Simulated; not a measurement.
Energy of rock-salt CdSe (model structure) less that of wurtzite CdSe, by level of theory

No measured value is used here.

```json
[
 {"level (code)": "LDA", "value (meV/atom)": "79"},
 {"level (code)": "PBE-D4", "value (meV/atom)": "57"},
 {"level (code)": "rVV10", "value (meV/atom)": "87"}
]
```

Each level is taken at its own relaxed cell. The program's density-functional and Hartree–Fock values are scalar-relativistic unless marked +SOC, with PAW data made under PBE.

A model structure was made by putting elements into a prototype or built by hand; it is no filed structure, need not be a known phase, and can be a saddle point held by its symmetry.

The program is a first-principles code.
